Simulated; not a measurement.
**The (0001) surface of MoP in its 1x1 cell (cut with top plane Mo, bottom plane P), outermost plane spacing 1.60 Å in the ideal cut**

Level of theory: PBE (plane waves to 420 eV, PAW).

Slab: 10 atoms, Mo5P5, 14.4 Å thick at the start; k 13x13x1, smearing 0.1 eV, dipole-corrected; all atoms relaxed; symmetry of the start imposed; no spin, no spin-orbit, no U.

```
Quantity                                                                      Result
-----------------------------------------------------------  -----------------------
surface energy (mean of two unlike faces)                                  2.78 J/m²
surface energy before relaxation (mean of two unlike faces)                2.95 J/m²
work function of the top face                                                4.13 eV
energy released by relaxation                                                0.20 eV
cost                                                         roughly 60 core-seconds
```
